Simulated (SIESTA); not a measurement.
# Input and output of a self-consistent single point for ZnSe (F-43m, 2 atoms in the cell) (SIESTA)

Method: LDA PW92, numerical atomic orbitals DZP, PseudoDojo LDA standard norm-conserving potentials (rewritten from UPF to PSML) (SIESTA).

Input as run:

```
# files in the folder: Zn.psml Se.psml (PseudoDojo LDA standard)
SystemName  ZnSe
SystemLabel ZnSe

NumberOfAtoms                2
NumberOfSpecies              2
%block ChemicalSpeciesLabel
  1 30 Zn
  2 34 Se
%endblock ChemicalSpeciesLabel
LatticeConstant              3.989249 Ang
%block LatticeVectors
     0.000000000    0.707106776    0.707106776
     0.707106776    0.000000000    0.707106776
     0.707106776    0.707106776    0.000000000
%endblock LatticeVectors
AtomicCoordinatesFormat      Bohr
%block AtomicCoordinatesAndAtomicSpecies
     0.000000000    0.000000000    0.000000000  1
     2.665293348    2.665293348    2.665293348  2
%endblock AtomicCoordinatesAndAtomicSpecies

XC.functional                LDA
XC.authors                   PW92
PAO.BasisSize                DZP
PAO.EnergyShift              0.01 Ry
MeshCutoff                   300 Ry
%block kgrid.MonkhorstPack
    8   0   0  0.0
    0   8   0  0.0
    0   0   8  0.0
%endblock kgrid.MonkhorstPack
OccupationFunction           FD
ElectronicTemperature        0.01 eV

MaxSCFIterations             150
SCF.Mixer.Method             Pulay
SCF.Mixer.Weight             0.2
SCF.Mixer.History            6
SCF.DM.Tolerance             1.0E-04
Diag.ParallelOverK           true
WriteForces                  true
```

Log, with long lists cut:

```
reinit: Reading from file input.fdf

reinit: System Name: ZnSe
reinit: System Label: ZnSe

coor:   Atomic-coordinates input format  =     Cartesian coordinates
coor:                                            (in Bohr units)

siesta: Atomic coordinates (Bohr) and species
siesta:      0.00000   0.00000   0.00000  1        1
siesta:      2.66529   2.66529   2.66529  2        2

siesta: System type = bulk

initatomlists: Number of atoms, orbitals, and projectors:      2    37    36

siesta: ******************** Simulation parameters ****************************
redata: Spin configuration                          = none
redata: Time-Reversal Symmetry                      = T
redata: Number of Atomic Species                    =        2
redata: Mesh Cutoff                                 =   300.0000 Ry
redata: Net charge of the system                    =     0.0000 |e|
redata: Min. number of SCF Iter                     =        0
redata: Max. number of SCF Iter                     =      150
redata: SCF convergence failure will abort job
redata: SCF mix quantity                            = Hamiltonian
redata: Mix DM or H after convergence               =   F
redata: Recompute H after scf cycle                 =   F
redata: Mix DM in first SCF step                    =   T
redata: No kicks to SCF
redata: DM Mixing Weight for Kicks                  =     0.5000
redata: Require Harris convergence for SCF          =   F
redata: Harris energy tolerance for SCF             =     0.000100 eV
redata: Require DM convergence for SCF              =   T
redata: DM tolerance for SCF                        =     0.000100
redata: Require EDM convergence for SCF             =   F
redata: EDM tolerance for SCF                       =     0.001000 eV
redata: Require H convergence for SCF               =   T
redata: Hamiltonian tolerance for SCF               =     0.001000 eV
redata: Require (free) Energy convergence for SCF   =   F
redata: (free) Energy tolerance for SCF             =     0.000100 eV
redata: Using DFT-D3 dispersion                     =   F
redata: Using Saved Data (generic)                  =   F
redata: Method of Calculation                       = Diagonalization
redata: Electronic Temperature                      =   116.0452 K
redata: Number of TDED substeps                     =        3
redata: Dynamics option                             = Single-point calculation
redata: Save all siesta data in one NC              =   F
redata: ***********************************************************************

%block SCF.Mixers
  Pulay
%endblock SCF.Mixers

%block SCF.Mixer.Pulay
  # Mixing method
  method pulay
  variant stable

  # Mixing options
  weight 0.2000
  weight.linear 0.2000
  history 6
%endblock SCF.Mixer.Pulay

DM_history_depth set to one: no extrapolation allowed by default for geometry relaxation
Size of DM history Fstack: 1
Total number of electrons:    36.000000
Total ionic charge:    36.000000

* ProcessorY, Blocksize:    1  38

* Orbital distribution balance (max,min):    37    37

k-point displ. along   1 input, could be:     0.00    0.50
k-point displ. along   2 input, could be:     0.00    0.50
k-point displ. along   3 input, could be:     0.00    0.50
 Kpoints in:          320 . Kpoints trimmed:          296

siesta: k-grid: Number of k-points = 296
siesta: k-points from Monkhorst-Pack grid
siesta: k-cutoff (effective) =    15.957 Ang
siesta: k-point supercell and displacements
siesta: k-grid:     8     0     0      0.000
siesta: k-grid:     0     8     0      0.000
siesta: k-grid:     0     0     8      0.000

diag: Algorithm                                     = D&C
diag: Parallel over k                               =   F
diag: Use parallel 2D distribution                  =   F
diag: Parallel block-size                           = 38
diag: Parallel distribution                         =     1 x     1
diag: Used triangular part                          = Lower
diag: Absolute tolerance                            =  0.100E-15
diag: Orthogonalization factor                      =  0.100E-05
diag: Memory factor                                 =  1.0000

superc: Internal auxiliary supercell:     5 x     5 x     5  =     125
superc: Number of atoms, orbitals, and projectors:    250   4625   4500

                        Single-point calculation

superc: Internal auxiliary supercell:     5 x     5 x     5  =     125
superc: Number of atoms, orbitals, and projectors:    250   4625   4500

outcell: Unit cell vectors (Ang):
        0.000000    2.820825    2.820825
        2.820825    0.000000    2.820825
        2.820825    2.820825    0.000000

outcell: Cell vector modules (Ang)   :    3.989249    3.989249    3.989249
outcell: Cell angles (23,13,12) (deg):     60.0000     60.0000     60.0000
outcell: Cell volume (Ang**3)        :     44.8909
new_DM -- step:     1
Initializing Density Matrix...

Attempting to read DM from file... Failed...
DM filled with atomic data:

InitMesh: MESH = 36 x 36 x 36 = 46656
InitMesh: Mesh cutoff (required, used) =   300.000   337.611 Ry

stepf: Fermi-Dirac step function

        iscf     Eharris(eV)        E_KS(eV)     FreeEng(eV)     dDmax    Ef(eV) dHmax(eV)
   scf:    1    -8930.022033    -8962.592066    -8962.592140  0.745879 -0.173017 34.513545
   scf:    2    -8988.776899    -8978.498021    -8978.498021  0.347124 -2.240078 11.369081
   scf:    3    -8980.753403    -8979.834325    -8979.834325  0.186847 -2.739517  3.617649
   scf:    4    -8979.711948    -8979.774746    -8979.774746  0.017096 -2.603119  4.348873
   scf:    5    -8980.027679    -8979.958016    -8979.958016  0.095438 -2.856720  0.404898
   scf:    6    -8979.958547    -8979.958284    -8979.958284  0.001155 -2.850856  0.373573
   scf:    7    -8979.960450    -8979.959762    -8979.959762  0.011495 -2.778310  0.008643
   scf:    8    -8979.959768    -8979.959765    -8979.959765  0.000474 -2.779793  0.003356
   scf:    9    -8979.959766    -8979.959765    -8979.959765  0.000134 -2.780357  0.001687
   scf:   10    -8979.959765    -8979.959765    -8979.959765  0.000075 -2.780836  0.000643

SCF Convergence by DM+H criterion
max |DM_out - DM_in|         :     0.0000748950
max |H_out - H_in|      (eV) :     0.0006429478
SCF cycle converged after 10 iterations

Using DM_out to compute the final energy and forces

siesta: E_KS(eV) =            -8979.9598

siesta: E_KS - E_eggbox =     -8979.9598

siesta: Atomic forces (eV/Ang):
     1   -0.000000   -0.000000   -0.000000
     2    0.000001    0.000001    0.000001
   Tot    0.000001    0.000001    0.000000
   Max    0.000001
   Res    0.000000    sqrt( Sum f_i^2 / 3N )
   Max    0.000001    constrained

Stress tensor Voigt[x,y,z,yz,xz,xy] (kbar):       22.00       22.00       22.00       -0.00       -0.00       -0.00
(Free)E + p*V (eV/cell)    -8980.5761
Target enthalpy (eV/cell)    -8979.9598

siesta: Program's energy decomposition (eV):
siesta: Ebs     =     -1425.785096
siesta: Eions   =     10063.453477
siesta: Ena     =       342.534534
siesta: Ekin    =      4656.294502
siesta: Enl     =     -2700.645042
siesta: Eso     =         0.000000
siesta: Edftu   =         0.000000
siesta: DEna    =        35.231581
siesta: DUscf   =         3.694158
siesta: DUext   =         0.000000
siesta: Ex      =     -1161.402199
siesta: Ec      =       -92.213822
siesta: Exc     =     -1253.616021
siesta: Eharris =     -8979.959765
siesta: Etot    =     -8979.959765
siesta: FreeEng =     -8979.959765

siesta: Stress tensor (static) (eV/Ang**3):
siesta:     0.013730   -0.000000   -0.000000
siesta:    -0.000000    0.013730   -0.000000
siesta:    -0.000000   -0.000000    0.013730

siesta: Cell volume =         44.890912 Ang**3

siesta: Pressure (static):
siesta:                Solid            Molecule  Units
siesta:          -0.00014954         -0.00014954  Ry/Bohr**3
siesta:          -0.01373010         -0.01373011  eV/Ang**3
siesta:         -21.99804434        -21.99805874  kBar
```

The run converged in 10 iterations.

The starting cell has typed, rounded lattice constants, without a prior relaxation at this level. Its lattice was rescaled by up to half a per cent. Values carry the incompleteness of an atom-centred basis.
